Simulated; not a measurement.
Substrate model: wurtzite AlN(10-10), 3x2 cell, 3 double layers, lowest double layer fixed; cell 9.3 x 10.0 Å; about 6 Å thick over the host's atoms, 24 atoms held. The numbers are results of PBE-D3(BJ) (plane waves to 420 eV, PAW), not measurements. k mesh 1 x 1 x 1. The slab states were run without spin polarisation. Slab thickness, cell and mesh are as stated and are not converged limits. All energies are electronic energies at 0 K, without vibrations. Each state was relaxed from one prepared geometry.

One CH4 a cell is brought to wurtzite AlN(10-10). Relaxed result near the molecule:

```csv
atom,x (Å),y (Å),z (Å)
Al(2),1.559,2.439,6.443
N(3),1.570,4.339,6.373
N(24),3.114,1.848,7.215
Al(26),4.669,2.439,6.443
N(27),4.659,4.339,6.373
N(36),3.114,6.852,7.212
Al(37),3.114,5.076,7.071
C(a0),3.096,4.305,9.554
H(a1),3.123,5.365,9.238
H(a2),3.108,3.529,8.757
H(a3),2.176,4.156,10.129
H(a4),3.979,4.128,10.178
```

Q: What is the adsorption energy against the free CH4 and the slab before, and how much of it is dispersion?

A: -0.38 eV (negative: bound); the D3 term gives -0.26 eV of it. Its closest contacts to the rest of the cell: H(a1)...Al(37) 2.19 Å, H(a2)...N(24) 2.28 Å, H(a2)...Al(37) 2.29 Å.
